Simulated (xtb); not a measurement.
xtb 6.7.1, GFN2-xTB: Y(NMe2)2(MeCp) (C[N](C)[Y+][N](C)C.C[c-]1cccc1), 32 atoms. The geometry is a generated start, not checked to be a minimum at this level.

| Property | Result |
|---|---|
| method | GFN2-xTB |
| --acc | 1 (default) |
| --etemp (K) | 300 (default) |
| detailed input (--input) | none: ANC optimiser, Lindh (1995) Hessian, microcycle=20, maxdispl=1.0, hlow=0.01 (default) |
| basis functions | 77 |
| valence electrons | 72 |

Charge 0 and multiplicity 1 are set for this test and not shown to be the ground state.

The structure is relaxed from this start with --opt LEVEL for the levels crude, sloppy, loose, lax, normal, tight, vtight, extreme, once each. Up to the end of the extreme run atoms move by at most 1.8 Å along an axis.

**Question.** Choose the cheapest level whose final energy lies within 1 meV of that of extreme.

**Answer.** vtight: 122 cycles against 122, ending 0.000 meV above.

| level | cycles | energy above the extreme run (meV) | gradient norm (eV/Å) |
|---|---|---|---|
| crude | 1 | 89 | 0.17 |
| sloppy | 1 | 89 | 0.17 |
| loose | 1 | 89 | 0.17 |
| lax | 4 | 87 | 0.097 |
| normal | 64 | 4.9 | 0.034 |
| tight | 67 | 4.8 | 0.019 |
| vtight | 122 | under 0.01 | 0.0016 |
| extreme | 122 | — | 0.0016 |
